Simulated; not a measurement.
## Si vacancy + Si interstitial (second shell) in silicon

Method: PBE, PAW (plane waves to 420 eV). Cell: 216 sites, 3×3×3 repeats of a cell of 8 atoms; final energies on a 2×2×2 shifted mesh. Sites at the start: the Si site; void 4.54 Å away. Finite-size correction: monopole term and site-potential alignment for the charged states; both vanish at charge 0, so the 0.02 eV listed for the neutral 2 μB state is neither. Dielectric constants: PBE linear response of the host. Host gap at this level: 0.61 eV. Finite-size and sampling errors can reach tenths of an eV here. Levels are measured in PBE's own, too narrow, gap. Spin–orbit coupling is left out. Each state is the lowest found from its start.

Formation energies E_f are given with the Fermi level at the valence-band maximum. No atoms are exchanged, so E_f doesn't depend on chemical potentials.

In at least one state atoms left their starting sites on relaxation (a large move, or an atom on the emptied site), so the name describes the start.

At charges +1 and −1 the pair recombined, leaving the perfect crystal with an extra hole or electron, so those rows describe no defect. The two neutral states lie far above the recombined crystal and ended in different structures: without spin polarisation an atom sits 0.49 Å from the emptied site, while with 2 μB the site stays empty. The 1.63 eV between them is therefore not a pure spin splitting.

Charges with a result: +1, 0, −1. Others weren't obtained, and one of them could lie lower, also by skipping a charge.

```json
[
 {"charge": "+1†", "moment (μB)": "quenched", "largest move off a lattice site (Å)": "2.36", "neighbours of the last Si atom of the defect at the end (Å)": "Si 2.37, Si 2.37, Si 2.37, Si 2.37", "image correction with alignment (eV)": "0.05", "E_f, host crystal and elements as references (eV)": "–", "above the lowest spin state (eV)": "0.00"},
 {"charge": "0†", "moment (μB)": "not spin-polarised", "largest move off a lattice site (Å)": "1.99", "neighbours of the last Si atom of the defect at the end (Å)": "Si 2.27, Si 2.27, Si 2.80, Si 2.80", "image correction with alignment (eV)": "0.00", "E_f, host crystal and elements as references (eV)": "4.71", "above the lowest spin state (eV)": "0.00"},
 {"charge": "0†", "moment (μB)": "2.0", "largest move off a lattice site (Å)": "0.42", "neighbours of the last Si atom of the defect at the end (Å)": "Si 2.37, Si 2.37, Si 2.50, Si 2.58", "image correction with alignment (eV)": "0.02", "E_f, host crystal and elements as references (eV)": "6.35", "above the lowest spin state (eV)": "1.63"},
 {"charge": "−1†", "moment (μB)": "quenched", "largest move off a lattice site (Å)": "2.37", "neighbours of the last Si atom of the defect at the end (Å)": "Si 2.37, Si 2.37, Si 2.37, Si 2.37", "image correction with alignment (eV)": "0.06", "E_f, host crystal and elements as references (eV)": "–", "above the lowest spin state (eV)": "0.00"}
]
```

† Not settled in this cell, so no level is given: charge +1: a level filled in part, carriers not clearly localised; charge 0: level within 0.1 eV of a band edge or past it; charge −1: a level filled in part, carriers not clearly localised.

Starting moments that weren't kept: charge +1 began with 1 μB and ended with 0.0; charge −1 began with 1 μB and ended with 0.0.

Flagged in the runs: a strain field that reaches the edge of the cell.
